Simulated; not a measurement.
Antifluorite Rb2S, treated with LDA (plane waves, PAW).

Run with plane-wave cutoff 500 eV, 10×10×10 k mesh, Fermi–Dirac smearing 0.05 eV, scalar-relativistic PAW data made under PBE.

Cell (relaxed at this level):

```
CELL_PARAMETERS angstrom
      0.00000     3.76167     3.76167
      3.76167     0.00000     3.76167
      3.76167     3.76167     0.00000
ATOMIC_POSITIONS crystal
  Rb 0.25000 0.25000 0.25000
  Rb 0.75000 0.75000 0.75000
  S  0.00000 0.00000 0.00000
```

**Question.** Give the computed band gap.

**Answer.** 
* **band gap**: 1.90 eV (on the SCF k mesh)

Spin–orbit coupling is not included.
